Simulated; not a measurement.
## Bi2Te3 under a change: isotropic strain −2.76 %

The parent structure is Bi$_{2}$Te$_{3}$ in the Bi2Te3 type structure (space group R-3m, No. 166; a = 4.387 Å, c = 30.286 Å (hexagonal axes)).

One thing is altered: an isotropic linear strain of −2.76 %; the atoms relax in the strained cell.

Level of theory: PBE-D3(BJ), without spin-orbit coupling. Settings: 9×9×9 k-points, 0.05 eV Fermi–Dirac smearing.

The volume per atom shrinks by 2.71 Å³ to 30.94 Å³ and the energy goes up by 32 meV/atom. The pressure (mean of the normal stresses, compression positive) goes from zero to 4.21 GPa and the band gap shrinks by 0.02 eV to 0.24 eV. The gap character is still direct at Γ and the mean gap deformation potential ΔEg/Δln V amounts to +0.3 eV. The valence-band top at Γ (three highest levels, from the VBM) changes from 0.00, -0.90, -0.90 eV to 0.00, -1.06, -1.06 eV and the largest internal atomic displacement comes out as 0.093 Å.

Final structure:

```yaml
crystal:
  lattice:
    - [2.13302, 1.23150, 9.81664]
    - [-2.13302, 1.23150, 9.81664]
    - [0.00000, -2.46300, 9.81664]
  atoms:
    - { symbol: Bi, position: [0.40102, 0.40102, 0.40102] }
    - { symbol: Bi, position: [0.59898, 0.59898, 0.59898] }
    - { symbol: Te, position: [0.00000, 0.00000, 0.00000] }
    - { symbol: Te, position: [0.20618, 0.20618, 0.20618] }
    - { symbol: Te, position: [0.79382, 0.79382, 0.79382] }
```

Cost of the whole job for the changed cell (relaxation, final SCF and bands): very roughly 5 core-minutes.

Spin-orbit coupling, missing from these runs, inverts the band edges of Bi2Te3 at Γ, so the gap, its direct character and its response to strain hold only for the scalar-relativistic model. Stability against distortions was not tested. Real Bi2Te3 is a narrow-gap semiconductor too, but the gaps here aren't predictions of its measured gap.
